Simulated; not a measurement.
Take SnSe2 in the CdI2 type structure (space group P-3m1, No. 164; a = 3.7935 Å, c = 5.7425 Å; layered, stacked along the Cartesian z axis) as the base.

All numbers come from an electronic-structure code, PBEsol-D3(BJ), PAW, cutoff 420 eV, no spin-orbit coupling, earlier PAW set.

One change was made to it. Results:

The lattice parameter a goes up by 0.106 Å (3.794 Å → 3.900 Å); the c/a ratio drops by 0.271 (1.514 → 1.243).

What was done to the base?
A. Se → As
B. Sn → Te
C. Sn → Hg

A, Se → As. For comparison, the lattice parameter a in the other runs: Sn → Hg gives 3.953 Å; Sn → Te gives 3.886 Å.

Whether these cells are dynamically stable was not tested. As relaxed here, SnAs2, HgSe2 and TeSe2 are hypothetical phases, not in the database extracts checked. All final runs are without spin polarisation. SnAs2 and HgSe2 changed shape or symmetry markedly on relaxing and may have left the parent's structure type.
